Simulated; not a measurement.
A structure of Si 3C slid on a shuffle plane off equilibrium:

```yaml
crystal:
  lattice:
    - [3.86787, 0.00000, 0.00000]
    - [-1.93394, 3.34968, 0.00000]
    - [0.00000, 3.90796, 18.94864]
  atoms:
    - { symbol: Si, position: [0.00000, 0.00000, 0.00000] }
    - { symbol: Si, position: [0.92708, 0.85417, 0.12500] }
    - { symbol: Si, position: [0.23611, 0.47222, 0.16667] }
    - { symbol: Si, position: [0.16319, 0.32639, 0.29167] }
    - { symbol: Si, position: [0.47222, 0.94445, 0.33333] }
    - { symbol: Si, position: [0.39931, 0.79861, 0.45833] }
    - { symbol: Si, position: [0.70833, 0.41667, 0.50000] }
    - { symbol: Si, position: [0.63542, 0.27083, 0.62500] }
    - { symbol: Si, position: [0.94444, 0.88889, 0.66667] }
    - { symbol: Si, position: [0.87153, 0.74306, 0.79167] }
    - { symbol: Si, position: [0.18056, 0.36111, 0.83333] }
    - { symbol: Si, position: [0.69097, 0.38194, 0.95833] }
```

All values below come from PBE (plane waves to 420 eV, PAW). No spin–orbit coupling. Its k-point mesh 9×9×2, Fermi–Dirac width 0.01 eV.

**Question.** What forces act on the atoms (eV/Å, in the order given)?

**Answer.** 
```
atom     Fx      Fy      Fz
----  -----  ------  ------
Si1   0.000  -0.014  -0.099
Si2   0.000  -0.197   0.253
Si3   0.000   0.018  -0.064
Si4   0.000  -0.024   0.049
Si5   0.000   0.009  -0.051
Si6   0.000  -0.009   0.051
Si7   0.000   0.024  -0.049
Si8   0.000  -0.018   0.064
Si9   0.000   0.197  -0.253
Si10  0.000   0.014   0.099
Si11  0.000   0.371   0.298
Si12  0.000  -0.371  -0.298
```
